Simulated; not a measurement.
We consider TeO₂ (P4₁2₁2, No. 92), described by PBEsol (plane waves, PAW).

Run with plane-wave cutoff 520 eV, 8×8×6 k mesh (along the axes of the cell as run), Fermi–Dirac smearing 0.01 eV, scalar-relativistic PAW data made under PBE.

Cell (measured lattice):

```yaml
crystal:
  lattice:
    - [4.80820, 0.00000, 0.00000]
    - [0.00000, 4.80820, 0.00000]
    - [0.00000, 0.00000, 7.61200]
  atoms:
    - { symbol: Te, position: [0.02680, 0.02680, 0.00000] }
    - { symbol: Te, position: [0.47320, 0.52680, 0.25000] }
    - { symbol: Te, position: [0.97320, 0.97320, 0.50000] }
    - { symbol: Te, position: [0.52680, 0.47320, 0.75000] }
    - { symbol: O, position: [0.13860, 0.25760, 0.18620] }
    - { symbol: O, position: [0.24240, 0.63860, 0.43620] }
    - { symbol: O, position: [0.86140, 0.74240, 0.68620] }
    - { symbol: O, position: [0.75760, 0.36140, 0.93620] }
    - { symbol: O, position: [0.63860, 0.24240, 0.56380] }
    - { symbol: O, position: [0.74240, 0.86140, 0.31380] }
    - { symbol: O, position: [0.36140, 0.75760, 0.06380] }
    - { symbol: O, position: [0.25760, 0.13860, 0.81380] }
```

**Question.** Give the computed band gap, smallest direct gap on the k points sampled and direct gap at Γ.

**Answer.** 
- band gap = 3.02 eV
- smallest direct gap on the k points sampled = 3.10 eV
- direct gap at Γ = 3.51 eV

Note: cell and atoms aren't relaxed at this level (largest force component 0.49 eV/Å, pressure 3.1 GPa).

Spin–orbit coupling is not included.

The computed numbers hold no vibrational or temperature effects.

Cost on a shared machine: around 4 core-minutes (rough).
